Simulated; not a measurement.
A periodic model of amorphous B69 on silicon (001): The frame is taken from a snapshot of dynamics held at 300 K (mean kinetic temperature of the stretch 346 K), run with the CHGNet potential and a short-range wall. The film was packed at a set density and make-up, and crystal atoms are held in the hot stages. The stretch lasted under a few ps.

```xyz
109
Lattice="7.7358 0.0000 0.0000 0.0000 7.7358 0.0000 0.0000 0.0000 24.3714" Properties=species:S:1:pos:R:3 pbc="T T T"
Si     6.9080     2.3730    22.7326
Si     2.5939     6.2373    23.4671
Si     5.6916     2.0711     0.2906
Si     5.9788     5.8388     0.2549
Si     2.1469     6.7228     1.4914
Si     1.9728     4.4138     1.4505
Si     5.6627     0.0106     1.5672
Si     5.9603     3.9626     1.6937
Si     0.0000     0.0000     3.0350
Si     0.0000     3.8679     3.0350
Si     3.8679     0.0000     3.0350
Si     3.8679     3.8679     3.0350
Si     0.0000     1.9339     4.4025
Si     0.0000     5.8018     4.4025
Si     3.8679     1.9339     4.4025
Si     3.8679     5.8018     4.4025
Si     1.9339     1.9339     5.7700
Si     1.9339     5.8018     5.7700
Si     5.8018     1.9339     5.7700
Si     5.8018     5.8018     5.7700
Si     1.9339     0.0000     7.1375
Si     1.9339     3.8679     7.1375
Si     5.8018     0.0000     7.1375
Si     5.8018     3.8679     7.1375
Si     0.0000     0.0000     8.5050
Si     0.0000     3.8679     8.5050
Si     3.8679     0.0000     8.5050
Si     3.8679     3.8679     8.5050
Si     0.0000     1.9339     9.8725
Si     0.0000     5.8018     9.8725
Si     3.8679     1.9339     9.8725
Si     3.8679     5.8018     9.8725
Si     1.8823     1.9207    11.2458
Si     2.0448     5.8367    11.3694
Si     5.7812     2.1777    11.5435
Si     5.8893     5.9004    11.3369
Si     2.2110     0.0566    12.7385
Si     1.7899     3.6770    12.6793
Si     5.7799     7.7319    12.8368
Si     6.0688     4.1139    13.1336
B      6.9213     7.2944    16.2885
B      1.0185     7.0801    14.2083
B      6.6364     1.7566    18.3916
B      2.1399     0.1571    15.8978
B      0.3974     0.4403    15.4107
B      7.4333     5.5151    16.5967
B      2.3691     6.0159    16.9250
B      0.9476     2.0850    21.2160
B      5.9352     1.5850    15.4841
B      3.6292     0.5813    15.3164
B      6.7238     7.3132    20.8486
B      3.1734     0.2114    18.6163
B      2.1479     7.1534    21.7504
B      1.7551     0.6733    17.7936
B      3.4645     4.3539    22.8875
B      4.6366     7.4100    17.8384
B      3.6437     5.3523    14.4742
B      6.6870     4.1502    21.7534
B      0.9364     5.3792    17.8265
B      6.3353     7.0292    19.0168
B      1.2815     4.8413    16.1520
B      0.4495     5.3927    14.7943
B      5.1295     6.5490    21.5789
B      1.8346     4.2409    23.6145
B      6.7429     2.5053    16.6871
B      3.9564     1.0266    20.0083
B      4.3811     2.1068    14.7650
B      5.9436     0.9206    19.8770
B      5.0514     4.9750    16.0661
B      0.5976     2.0321    18.0670
B      1.7197     6.8547    18.4130
B      1.6922     3.7717    20.7323
B      6.6994     4.3544    20.0064
B      3.9473     0.6880    13.6022
B      3.1637     3.4190    14.3385
B      5.8912     2.7286    19.8685
B      4.6361     5.9243    23.1915
B      7.6030     2.2162    15.0818
B      7.0754     1.3154    21.0247
B      3.4032     4.0730    21.0503
B      6.3469     4.1717    16.8430
B      0.7514     6.5221    20.9758
B      5.8153     0.7317    17.0393
B      0.7260     0.4193    21.5112
B      0.7610     3.6420    22.2766
B      4.7715     4.0137    14.6142
B      4.0520     5.8909    17.0460
B      0.2296     3.8026    14.0995
B      1.6693     3.2763    15.4722
B      4.9040     4.5086    17.7067
B      0.7441     4.2689    19.2602
B      4.0029     5.7227    20.3548
B      4.2123     2.7420    20.2146
B      6.4971     3.5590    18.5086
B      4.7937     4.7095    21.8980
B      7.3018     0.6507    14.0381
B      4.7327     5.8413    18.6608
B      2.9173     2.1892    15.6875
B      2.0954     6.0165    15.2019
B      5.7391     5.7437    20.0650
B      4.4034     6.9623    14.4443
B      5.2273     7.0343    16.0783
B      1.3011     1.6229    16.3025
B      2.9714     1.8669    19.0880
B      2.3212     6.6059    20.1885
B      1.4799     2.5509    19.4266
B      0.3320     4.8512    20.9636
B      3.5875     7.4616    20.9353
B      0.0251     6.8545    17.9172
```

The numbers are results of PBE, scalar-relativistic without spin-orbit coupling (plane waves to 420 eV, PAW), not measurements. Sampling: a 2×2×1 Γ-centred mesh; Fermi-Dirac width 0.05 eV; collinear spin, started from a total moment of 1 μB (at the end a net moment of 0.8 μB).

Task: What static pressure (without the ions' kinetic part) does the frame have on this sampling and cutoff?

Result: -4.48 GPa

Task: Which atoms bear the largest forces, and how large is the r.m.s. force component?

Result: B53 (2.54 eV/Å along [-0.80, 0.59, 0.10]), B97 (2.39 eV/Å along [0.35, 0.56, 0.75]), B66 (2.36 eV/Å along [0.97, -0.18, 0.18]), B105 (2.26 eV/Å along [0.32, -0.33, -0.89]), B109 (2.16 eV/Å along [-1.00, 0.08, -0.04]), B44 (2.14 eV/Å along [-0.40, -0.90, -0.18]), B59 (2.13 eV/Å along [0.53, -0.47, 0.70]), B79 (1.96 eV/Å along [0.02, 0.44, 0.90]). The r.m.s. component is 0.68 eV/Å.
